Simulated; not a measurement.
System: Zr vacancy in ZrB2 (P6/mmm) (neutral cell). Computed with PBE, PAW (plane waves to 420 eV).

Settings: 81 host sites, the relaxed PBE lattice, a 2×2×2 k-point mesh shifted by half a step along c, smearing 0.10 eV, spin-restricted, no image-charge correction. No zero-point or tunnelling terms. Forms of the defect that were not tried may lie lower.

Barriers: single points on a 3×3×3 k-point mesh shifted by half a step along c at the bands' geometries (they differ from the bands' own by up to 0.14 eV, and are uncertain by about as much).

The step: a nearby Zr atom hops onto the vacant site; the atom moves 3.57 Å along (0.00, 0.00, -1.01) of the unit cell; the moving atom starts with neighbours 12 B at 2.54; 6 Zr at 3.17 Å and ends with 12 B at 2.54; 6 Zr at 3.17 Å.

Question: What is the computed migration barrier of this step (PBE, PAW)?

Answer: 8.17 eV, the same both ways. At the saddle the moving atom has neighbours 6 B at 2.15 Å. The saddle point's order was not checked, and it lies on a symmetry element of the cell, where a band can be held.
